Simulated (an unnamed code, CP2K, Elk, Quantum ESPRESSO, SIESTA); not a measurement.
La (P1, 4 atoms in the cell) computed with different codes at matched settings

Self-consistent single point, at a second geometry (atoms moved at random). First geometry:

```
La
1.0
    1.88500    -3.26492     0.00000
    1.88500     3.26492     0.00000
    0.00000     0.00000    12.16000
La
4
Direct
  0.00000   0.00000   0.50000
  0.00000   0.00000   0.00000
  0.33333   0.66667   0.25000
  0.66667   0.33333   0.75000
```

Second geometry:
```
CELL_PARAMETERS angstrom
      1.88500    -3.26492     0.00000
      1.88500     3.26492     0.00000
      0.00000     0.00000    12.16000
ATOMIC_POSITIONS crystal
  La 0.98747 0.99596 0.50376
  La 0.99614 0.98691 0.99866
  La 0.33878 0.67238 0.25062
  La 0.67761 0.34475 0.74696
```

Shared settings, as the unnamed code writes them: kpoints.mp_grid.grid = 7 7 2; scf.occupations.method = fermi_dirac; scf.occupations.width = 0.0073 Ry. Potentials and cutoffs stand in the table.

```json
[
 {"code": "Quantum ESPRESSO", "model": "PBE, GBRV 1.5 ultrasoft (PBE) pseudopotentials", "ΔF from the first geometry (meV/atom)": "1.8", "pressure (GPa)": "-0.05", "largest force (eV/Å)": "0.139", "cutoff": "40 Ry"},
 {"code": "CP2K", "model": "PBE, GPW, DZVP-MOLOPT-SR-GTH basis, GTH-PBE potentials (GTH_POTENTIALS)", "ΔF from the first geometry (meV/atom)": "2.0", "pressure (GPa)": "1.29", "largest force (eV/Å)": "0.169", "cutoff": "grid 500 Ry"},
 {"code": "SIESTA", "model": "GGA PBE, numerical atomic orbitals DZP, PseudoDojo PBE standard norm-conserving potentials (rewritten from UPF to PSML)", "ΔF from the first geometry (meV/atom)": "2.6", "pressure (GPa)": "2.02", "largest force (eV/Å)": "0.224", "cutoff": "grid 300 Ry"},
 {"code": "Elk", "model": "PBE, all-electron FP-LAPW, Elk's shipped species files, APW+lo basis with extra local orbitals", "ΔF from the first geometry (meV/atom)": "1.6", "pressure (GPa)": "–", "largest force (eV/Å)": "–", "cutoff": "rgkmax 7.5"},
 {"code": "unnamed code", "model": "PBE, default PAW files", "ΔF from the first geometry (meV/atom)": "1.7", "pressure (GPa)": "-0.22", "largest force (eV/Å)": "0.134", "cutoff": "default"}
]
```

Size of the force on each atom (eV/Å): Sizes of forces hide their directions.

| code | La1 | La2 | La3 | La4 |
|---|---|---|---|---|
| Quantum ESPRESSO | 0.139 | 0.048 | 0.019 | 0.114 |
| CP2K | 0.169 | 0.046 | 0.013 | 0.137 |
| SIESTA | 0.224 | 0.047 | 0.018 | 0.185 |
| unnamed code | 0.134 | 0.047 | 0.018 | 0.109 |

A dash marks a value that a program does not give, or that is left out as unsure.

The spread over the programs that give each value: ΔF from the first geometry within 1.0 meV/atom; pressure within 2.24 GPa; largest force within 0.090 eV/Å.

CP2K and SIESTA use small atom-centred bases, whose incompleteness enters pressures, forces and empty levels differently from a plane-wave cutoff. Elk treats all electrons, but the usual bases taken here (sphere radii, linearisation, local orbitals, empty states) were not tested for convergence, so the values are no reference for the others. The unnamed code's pressure is given at a fixed set of plane waves, as the other plane-wave codes print theirs. In the pressure, CP2K (by 1.42) and SIESTA (by 2.15) lie more than 1 GPa from the median of the plane-wave programs. In the force vectors, SIESTA (by 0.088) lies more than 0.08 eV/Å from the median of the plane-wave programs.

The starting cell has typed, rounded lattice constants, without a prior relaxation at this level. For this run, on top of that: atoms moved at random.

Left out of this page: FLEUR (stopped by limits of time or memory).

Keys are those of the unnamed code.
